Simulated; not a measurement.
Band offset of InP/InP0.875As0.125 (001) on InP by the potential line-up, from a (001) superlattice of 6 double layers of InP and 6 of InP0.875As0.125 (both in the zinc blende type), in-plane lattice that of InP; the cell holds In48P45As3 (the alloy is one fixed pattern in a 16-atom cell, repeated, and so ordered). Offsets are the edge of InP0.875As0.125 less that of InP.

Methods: PBE (plane waves to 420 eV, PAW); HSE06 (plane waves to 420 eV, PAW). Geometries and values that name no level are of the first. Spin–orbit coupling is left out; PBE gaps are too small against experiment. Its k-point mesh 3×3×1, Fermi–Dirac width 0.01 eV. HSE06 ran on meshes of its own (5×5×4, 2×2×3); its edges and gaps are taken over the mesh and over extra points off it, mostly where PBE has its edges.

| quantity (eV) | InP | InP0.875As0.125 |
|---|---|---|
| valence edge over the bulk's mean potential (HSE06) | 2.807 | 2.667 |
| conduction edge over the same (HSE06) | 3.991 | 3.736 |

In the superlattice the mean electrostatic potential energy in InP0.875As0.125 lies +0.198 eV against that in InP (PBE).

Problem. Work out the offsets.

Solution. Valence: 2.667 − (2.807) + (+0.198) = +0.06 eV. Conduction: 3.736 − (3.991) + (+0.198) = -0.06 eV.
